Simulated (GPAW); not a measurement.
# GPAW run on BAs (R3m, 2 atoms in the cell): self-consistent single point

Method of the run: PBE, GPAW PAW datasets PBE (gpaw-data 1.0.1) (plane waves; GPAW).

The input file:

```python
from ase import Atoms
from ase.units import GPa
from gpaw import GPAW

atoms = Atoms(['B', 'As'],
              cell=[[0.000000, 2.382830, 2.382830],
                    [2.382830, 0.000000, 2.382830],
                    [2.382830, 2.382830, 0.000000]],
              positions=[[0.028866, 0.028866, 0.028866],
                         [1.191415, 1.191415, 1.191415]],
              pbc=True)

calc = GPAW(mode={'name': 'pw', 'ecut': 900},
            xc='PBE',
            kpts=(5, 5, 5),
            occupations={'name': 'fermi-dirac', 'width': 0.02},
            nbands=-6,
            convergence={'density': 1e-05, 'bands': -4},
            symmetry={'symmorphic': False, 'tolerance': 0.0005},
            maxiter=100)

atoms.calc = calc

energy = atoms.get_potential_energy()
print('Energy (eV):', round(energy, 6))
forces = atoms.get_forces()
print('Forces (eV/Ang):')
print(forces.round(5))
stress = atoms.get_stress()
print('Stress (GPa, Voigt):', (stress / GPa).round(4))
```

Output (repeated stretches shortened):

```
Input parameters:
  convergence: {bands: -4,
                density: 1e-05}
  kpts: [5 5 5]
  maxiter: 100
  mode: {ecut: 900,
         name: pw}
  nbands: -6
  occupations: {name: fermi-dirac,
                width: 0.02}
  symmetry: {symmorphic: False,
             tolerance: 0.0005}
  xc: PBE

species:
  B:
    name: Boron
    Z: 5.0
    valence: 3
    core: 2
    charge: 0.0
    file: B.PBE.gz

    # Using partial waves for B as LCAO basis

  As:
    name: Arsenic
    Z: 33.0
    valence: 5
    core: 28
    charge: 0.0
    file: As.PBE.gz

    # Using partial waves for As as LCAO basis

Reference energy: -62172.463167  # eV

Spin-paired calculation

Convergence criteria:
 Maximum [total energy] change in last 3 cyles: 0.0005 eV / valence electron
 Maximum integral of absolute [dens]ity change: 1e-05 electrons / valence electron
 Maximum integral of absolute [eigenst]ate change: 4e-08 eV^2 / valence electron
 Maximum number of scf [iter]ations: 100

Symmetries present (total): 6
Symmetries with fractional translations: 0
125 k-points: 5 x 5 x 5 Monkhorst-Pack grid
19 k-points in the irreducible part of the Brillouin zone
       k-points in crystal coordinates                weights
   0:     0.00000000    0.00000000    0.00000000          1/125
   1:     0.20000000    0.00000000   -0.20000000          6/125
   2:     0.20000000    0.00000000    0.00000000          6/125
   [... 7 lines left out ...]
          ...
  18:     0.40000000    0.40000000    0.40000000          2/125

Wave functions: Plane wave expansion
  Cutoff energy: 900.000 eV
  Number of coefficients (min, max): 1639, 1669
  Pulay-stress correction: 0.000000 eV/Ang^3 (de/decut=0.000000)

Occupation numbers: Fermi-Dirac:
  width: 0.0200  # eV

Eigensolver

Densities:
  Coarse grid: 24*24*24 grid
  Fine grid: 48*48*48 grid
  Total Charge: 0.000000

Density mixing:
  Method: separate
  Backend: pulay
  Linear mixing parameter: 0.05
  old densities: 5
  Damping of long wavelength oscillations: 50

Hamiltonian:
  XC and Coulomb potentials evaluated on a 48*48*48 grid
  External potential:
    NoExternalPotential

XC parameters: PBE with 2 nearest neighbor stencil

Number of atoms: 2
Number of atomic orbitals: 8
Number of bands in calculation: 10
Number of valence electrons: 8
Bands to converge: 6

Density initialized from atomic densities
  8 bands from LCAO basis set
  2 bands from random numbers

Atomic positions and initial magnetic moments

Positions:
   0 B      0.028866    0.028866    0.028866    ( 0.0000,  0.0000,  0.0000)
   1 As     1.191415    1.191415    1.191415    ( 0.0000,  0.0000,  0.0000)

Unit cell:
           periodic     x           y           z      points  spacing
  1. axis:    yes    0.000000    2.382830    2.382830    24     0.1146
  2. axis:    yes    2.382830    0.000000    2.382830    24     0.1146
  3. axis:    yes    2.382830    2.382830    0.000000    24     0.1146

  Lengths:   3.369831   3.369831   3.369831
  Angles:   60.000000  60.000000  60.000000

Effective grid spacing dv^(1/3) = 0.1251

     iter     time        total  log10-change:
                         energy   eigst   dens
iter:   1 --:--:--   -11.927066   +0.71
iter:   2 --:--:--   -11.805737   -1.15  -0.70
iter:   3 --:--:--   -11.339204   -1.23  -0.74
iter:   4 --:--:--   -11.335164   -2.83  -1.22
iter:   5 --:--:--   -11.326370   -2.35  -1.31
iter:   6 --:--:--   -11.327568   -3.51  -1.97
iter:   7 --:--:--   -11.324521c  -3.37  -1.88
iter:   8 --:--:--   -11.324510c  -5.09  -2.89
iter:   9 --:--:--   -11.324500c  -5.08  -3.13
iter:  10 --:--:--   -11.324498c  -6.13  -3.22
iter:  11 --:--:--   -11.324498c  -7.53c -4.31
iter:  12 --:--:--   -11.324498c  -9.28c -4.50
iter:  13 --:--:--   -11.324498c  -8.75c -4.54
iter:  14 --:--:--   -11.324498c  -9.31c -4.60
iter:  15 --:--:--   -11.324498c  -8.93c -4.65
iter:  16 --:--:--   -11.324498c  -9.61c -4.92
iter:  17 --:--:--   -11.324498c  -9.80c -5.05c

Converged after 17 iterations.

Dipole moment: (-4.553995, -4.553995, -4.553995) |e|*Ang

Energy contributions relative to reference atoms: (reference = -62172.463167)

Kinetic:        +21.106804
Potential:      -18.513389
External:        +0.000000
XC:             -13.914954
Entropy (-ST):   -0.000000
Local:           -0.002958
SIC:             +0.000000
--------------------------
Free energy:    -11.324498
Extrapolated:   -11.324498

Showing only first 2 kpts
 Kpt  Band  Eigenvalues  Occupancy
  0     2      8.29233    2.00000
  0     3      8.29233    2.00000
  0     4     11.21309    0.00000
  0     5     11.21309    0.00000

  1     2      3.95000    2.00000
  1     3      6.65990    2.00000
  1     4     11.94637    0.00000
  1     5     13.42610    0.00000

Fermi level: 8.75903

Gap: 0.945 eV
Transition (v -> c):
  (s=0, k=0, n=3, [0.00, 0.00, 0.00]) -> (s=0, k=16, n=4, [0.40, 0.40, 0.00])
Direct/indirect transitions are different
Direct gap: 2.921 eV
Transition at: (s=0, k=0, n=3, [0.00, 0.00, 0.00])
Energy (eV): -11.324498

Forces in eV/Ang:
  0 B    -0.54503   -0.54503   -0.54503
  1 As    0.54510    0.54510    0.54510

Stress tensor:
    -0.029476    -0.009248    -0.009248
    -0.009248    -0.029476    -0.009248
    -0.009248    -0.009248    -0.029476
Stress (GPa, Voigt): [-4.7226 -4.7226 -4.7226 -1.4817 -1.4817 -1.4817]
```

The run converged in 17 iterations. GPAW prints stress with tension positive.

At such cutoffs GPAW's stress carries a finite-basis (Pulay) error, which enters relaxed cells too; its log prints stress with tension positive.

The starting cell has typed, rounded lattice constants, without a prior relaxation at this level. Its lattice was rescaled by up to half a per cent. One atom was moved a little off its site on purpose.
